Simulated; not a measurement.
The reference is BaH₂ (space group P-3m1, No. 164; a = 4.089 Å, c = 3.502 Å). Axes: x lies along a and z along c of the hexagonal cell.

Computed with r2SCAN+rVV10 (plane waves to 500 eV, PAW, no spin-orbit coupling).

One change was made to it. Results:

```json
[
 {"quantity": "electron mass (principal values)", "base": "0.30, 1.5, 1.5 mₑ", "after": "0.30, 1.5, 1.5 mₑ"},
 {"quantity": "energy relative to the base (free energy F)", "base": "0 meV/atom", "after": "+0.3 meV/atom"},
 {"quantity": "pressure", "base": "0.00 GPa", "after": "-0.31 GPa"},
 {"quantity": "hole mass (principal values)", "base": "0.22, 0.22, 2.2 mₑ", "after": "0.23, 0.23, 2.0 mₑ"}
]
```

### Question
Name the change that was made.
A) 5 GPa uniaxial compression along z
B) biaxial strain +0.61 %, plane normal [001]
C) biaxial strain +4.56 %, plane normal [001]
D) strain tensor (xx, yy, zz, yz, xz, xy) = (−0.86, −1.02, −0.05, +0.33, −0.26, −0.49) %
E) biaxial strain −1.78 %, plane normal [001]

### Answer
B, biaxial strain +0.61 %, plane normal [001]. For comparison, the energy relative to the base in the other runs: 5 GPa uniaxial compression along z gives +15 meV/atom; strain tensor (xx, yy, zz, yz, xz, xy) = (−0.86, −1.02, −0.05, +0.33, −0.26, −0.49) % gives +0.8 meV/atom; biaxial strain +4.56 %, plane normal [001] gives +15 meV/atom; biaxial strain −1.78 %, plane normal [001] gives +2.5 meV/atom.

Effective masses come from finite differences of ±0.01 Å⁻¹. Under biaxial strain the cell height along z was relaxed. Only the symmetry that the load breaks is released, and stability is untested. The base is a generated model structure; BaH2 need not exist in this form.

The program is a quantum-chemistry and plane-wave code.
